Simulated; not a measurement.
Parameter sweep on Na (P6_3/mmc, 4 atoms in the cell)

```
Na
1.0
    3.78734     0.00000     0.00000
   -1.89367     3.27993     0.00000
    0.00000     0.00000    12.18577
Na
4
Cartesian
  0.00000   0.00000   0.00000
  0.00000   0.00000   6.09289
  0.00000   2.18662   3.04644
  1.89367   1.09331   9.13933
```

Base run A: the program with RPBE, default PAW files made with PBE, self-consistent single point.

Its settings: basis.ecutwfc = 420 eV; kpoints.mp_grid.grid = 8 8 3; hamiltonian.xc = rpbe; hamiltonian.pseudopotentials = {kind: paw} (the program's default PAW files); scf.occupations.method = methfessel_paxton; scf.occupations.width = 0.272 eV.

The starting cell was generated: these elements placed on a structure prototype, without a prior relaxation; it need not be a known phase or ordering of this composition. The program's pressure includes its estimate of the finite-basis (Pulay) stress.

ΔF is the free energy per atom less that of run A. 

```
run      scf.mixing.algorithm, scf.mixing.beta  ΔF (meV/atom)  pressure (GPa)  iterations
---  -----------------------------------------  -------------  --------------  ----------
A    default (the program chose MSR1), default           0.00            0.33           6
B                               anderson, 0.02           0.00            0.33          10
C                               anderson, 0.05           0.00            0.33           9
D                                anderson, 0.1           0.00            0.33           9
E                                anderson, 0.2           0.00            0.33           8
F                                anderson, 0.3           0.00            0.33           7
G                                anderson, 0.5           0.00            0.33           6
H                                anderson, 0.7           0.00            0.33           6
I                                anderson, 0.9           0.00            0.33           6
J                                  anderson, 1           0.00            0.33           5
```

Runs B, C, D, E, F, G, H, I, J gave the same state as A (within 1 meV/atom). The fewest iterations to that state were 5 (J); the most were 10.

Keys are those of the program.
